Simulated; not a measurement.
**CaF2-ML (1×1) on HfS2 (1×1), started at parallel, no shift (HfS2 octahedral (1T); with S of the lower layer towards F of the upper; facing atoms over hollows or bridges; CaF2-ML a predicted or substrate-bound sheet, here free; layers strained to one cell)**

Levels used, each named beside its values: PBE+D3(BJ) (plane waves to 420 eV, PAW); PBE+D3(BJ) with spin-orbit coupling (plane waves to 420 eV, PAW); HSE06 (plane waves to 420 eV, PAW). Geometries and values that name no level are of the first. Values not marked SOC have no spin–orbit coupling; PBE gaps are too small against experiment. Its k-point mesh 9×9×1, Fermi–Dirac width 0.01 eV. HSE06 ran on meshes of its own (9×9×1); its edges and gaps are taken over the mesh and over extra points off it, mostly where PBE has its edges. A dipole correction is on.

```
Quantity                                                                                                                                    Result
---------------------------------------------------------------------------------------------------  ---------------------------------------------
gap between facing atomic planes                                                                                                            2.67 Å
step of the vacuum level across the stack (top less bottom)                                                                               +0.08 eV
in-plane strain of CaF2-ML against the same sheet relaxed alone                                                                             +0.7 %
interaction energy of the frozen layers                                                                                               -17.1 meV/Å²
interaction energy without the D3 term at this geometry                                                                                +2.4 meV/Å²
PBE gap over the mesh and listed points off it                                                       1.21 eV, indirect (lowest direct gap 2.06 eV)
valence and conduction edges under the vacuum level of the lower face                                                             6.35 and 5.14 eV
HSE06 gap at the same geometry                                                                                                             2.04 eV
PBE+SOC gap at the same geometry                                                                                                           1.15 eV
valence and conduction offsets, upper less lower, from the shift of the potential inside the sheets                             -2.38 and +3.45 eV
pair of offsets from the separate layers' vacuum levels                                                                         -2.36 and +3.48 eV
alignment of the rigid sheets, which mixing between the layers can blur                                                        type I (straddling)
```

```
CELL_PARAMETERS angstrom
      3.61773     0.00000     0.00000
     -1.80887     3.13305     0.00000
      0.00000     0.00000    25.90000
ATOMIC_POSITIONS crystal
  S  0.66667 0.33333 0.35575
  Hf 0.00000 0.00000 0.41193
  S  0.33333 0.66667 0.46804
  F  0.66667 0.33333 0.57108
  Ca 0.00000 0.00000 0.60721
  F  0.33333 0.66667 0.64390
```
